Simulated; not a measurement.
Consider ZrSe₂ in the CdI2 type structure (space group P-3m1, No. 164; a = 3.660 Å, c = 5.841 Å; layered, stacked along the Cartesian z axis; relaxed with 0.1 eV smearing). Axes: x lies along a and z along c of the hexagonal cell.

Computed with PBEsol-D3(BJ) (plane waves to 420 eV, PAW, without spin-orbit coupling), earlier PAW set.

Now apply this change: an isotropic linear strain of +1.22 %; the atoms relax in the strained cell.

**Question.** Predict the stress tensor and what it implies for the stiffness.

**Answer.** Stress of the strained cell less that of the base (GPa, compression positive):
```
   -1.8     0.0     0.0
    0.0    -1.8     0.0
    0.0     0.0    -1.2
```

Then B = −ΔP/(ΔV/V₀) with ΔV/V₀ = 0.0370 gives secant stiffness values (nonlinear terms included at this strain): B (at held cell shape, above the free-shape value) ≈ 42 GPa.

As a check, the harmonic strain energy −½ V₀ Δσ:ε is 4.1 meV/atom; the computed energy rise is 4.2 meV/atom.

At this level both cells are semimetals with overlapping bands, whereas real ZrSe₂ is a semiconductor. The relaxed base cell is also clearly smaller than the real crystal's, both in the plane and along the stacking axis. The stiffness therefore belongs to this computed, over-contracted state. Stability against distortions was not tested. All final runs are without spin polarisation.

The program is a first-principles code.
